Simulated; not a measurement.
The reference is Al$_{2}$Cu (space group I4/mcm, No. 140).

```yaml
crystal:
  lattice:
    - [-3.02971, 3.02971, 2.43697]
    - [3.02971, -3.02971, 2.43697]
    - [3.02971, 3.02971, -2.43697]
  atoms:
    - { symbol: Al, position: [0.65828, 0.15828, 0.81655] }
    - { symbol: Al, position: [0.84172, 0.65828, 0.50000] }
    - { symbol: Al, position: [0.15828, 0.34172, 0.50000] }
    - { symbol: Al, position: [0.34172, 0.84172, 0.18345] }
    - { symbol: Cu, position: [0.25000, 0.25000, 0.00000] }
    - { symbol: Cu, position: [0.75000, 0.75000, 0.00000] }
```

The values are results of plane-wave PAW DFT at the PBE level (unnamed code 420 eV), spin-orbit coupling left out, earlier PAW set, not measurements.

Before the change:

* **c/a ratio**: 0.804
* **Volume per atom**: 14.91 Å³

The change: full substitution Cu → P, then cell and atoms are relaxed.

Task: Estimate the effect on the c/a ratio and volume per atom.

Result: The c/a ratio goes up by 0.4793, from 0.804 to 1.284; the volume per atom grows by 1.75 Å³, from 14.91 Å³ to 16.66 Å³.

No phonon test of stability was made. As relaxed here, Al2P is a hypothetical phase, not in the database extracts checked. The final runs are not spin-polarised. Al2P changed shape or symmetry markedly on relaxing and may have left the parent's structure type.
